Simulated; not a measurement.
Input:

```
KNbO3
1.0
    3.88937     0.00000     0.00000
    0.00000     3.88937     0.00000
    0.00000     0.00000     3.90677
Nb K O
1 1 3
Cartesian
  1.94468   1.94468   1.70289
  0.00000   0.00000   3.61640
  1.94468   1.94468   3.58798
  1.94468   0.00000   1.61358
  0.00000   1.94468   1.61358
```

No spin polarisation.

Computed with r2SCAN (PAW; 500 eV plane waves; no spin-orbit coupling), earlier PAW set. Settings: 8×8×8 k-points, 0.05 eV Fermi–Dirac smearing.

Problem. What gap character does the calculation give?

Solution. Indirect, A → Γ.

Problem. Estimate the smallest direct gap.

Solution. 2.88 eV.

Problem. Estimate the band gap.

Solution. 2.15 eV.

Problem. What is the computed width of the top valence band?

Solution. 1.23 eV.

Load acts through the strain it causes; cell and atoms are relaxed under it. Whether these cells are dynamically stable was not tested. No other phases were tried under pressure. The cell was made from KNbO₃ (space group P4mm, No. 99) by this change: pressure 18 GPa. This is not the structure that KNbO3 has at room temperature and ambient pressure.
